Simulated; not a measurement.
Take a 16-atom supercell of InAgTe₂ in the chalcopyrite structure (space group I-42d, No. 122) at its relaxed geometry as the base.

```xyz
16
Lattice="-6.4311 6.4311 0.0000 3.2155 3.2155 6.3837 3.2155 3.2155 -6.3837" Properties=species:S:1:pos:R:3 pbc="T T T"
Ag     0.0000     3.2155     3.1918
Ag    -3.2155     6.4311    -3.1918
Ag     0.0000     0.0000     0.0000
Ag     0.0000     6.4311     0.0000
In    -3.2155     6.4311     3.1918
In     0.0000     3.2155    -3.1918
In     3.2155     3.2155     0.0000
In    -3.2155     3.2155     0.0000
Te    -4.8233     7.9827    -1.5959
Te     1.6078     7.9827    -1.5959
Te     4.8233     4.8795    -1.5959
Te    -1.6078     4.8795    -1.5959
Te    -1.5516     8.0388     1.5959
Te     1.6639     4.8233    -4.7878
Te     1.5516     4.8233     1.5959
Te    -1.6639     8.0388    -4.7878
```

All numbers come from PBEsol, no SOC.

Before the change:

```
Item       Result
--------  -------
Pressure  0.0 GPa
```

One thing is altered: one Ag atom is replaced by In, atoms relaxed at fixed cell, starting from a slightly rattled geometry.

Task: What happens to the largest displacement of a host atom from its site in the perfect cell?

Result: The largest displacement of a host atom from its site in the perfect cell comes out as 0.64 Å. The substituted In atom, not counted here, moves much further: it leaves the Ag site for an off-centre position, with an Ag neighbour at 2.90 Å and its nearest Te atoms at 3.03 Å and beyond.

Task: Predict the new pressure.

Result: The pressure goes from zero to 0.4 GPa.

In so small a cell the defect repeats every few ångströms: this is an ordered compound, not a dilute defect. A case with no gap was solved on a k-mesh chosen for an insulator, which is coarse for it. All final runs are without spin polarisation. The defect cell is not spin-polarised.
